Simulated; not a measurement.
**ZnS: Se on a S site**

The reference is a 16-atom supercell of ZnS in the zinc blende structure (space group F-43m, No. 216; a = 5.4435 Å) at its relaxed geometry.

Modification: one S atom is replaced by Se, atoms relaxed at fixed cell, starting from a slightly rattled geometry.

Computed with PBE (plane waves to 420 eV, PAW, no spin-orbit coupling), earlier PAW set. Γ-centred 4×4×4 mesh, Fermi–Dirac width 0.01 eV.

The pressure goes from zero to 1.4 GPa and the mean distance from the defect site to its nearest host atoms goes up by 0.07 Å, from 2.36 Å to 2.43 Å.

Final structure:

```
Zn8SeS7
1.0
    0.00000     5.44349     5.44349
    5.44349     0.00000     5.44349
    5.44349     5.44349     0.00000
Se S Zn
1 7 8
Direct
  0.37471   0.37608   0.37469
  0.37355   0.37576   0.87531
  0.37357   0.87704   0.37406
  0.37374   0.87670   0.87527
  0.87466   0.37607   0.37398
  0.87481   0.37580   0.87488
  0.87483   0.87680   0.37400
  0.87430   0.87638   0.87444
  0.99902   0.00110   0.99928
  0.99873   0.00147   0.50006
  0.99877   0.50207   0.99924
  0.98904   0.50480   0.50283
  0.50019   0.00099   0.99927
  0.50292   0.99010   0.50343
  0.50289   0.50479   0.98879
  0.50271   0.50526   0.50350
```

Cost of the whole job for the changed cell (relaxation, final SCF and bands): about 13 core-minutes (a rough figure).

In so small a cell the defect repeats every few ångströms: this is an ordered compound, not a dilute defect. The starting moment on Se died away, as expected: Se is isovalent with S, so all shells stay closed. The defect cell is spin-polarised and ends with 0.0 μB.

The program is an electronic-structure code.
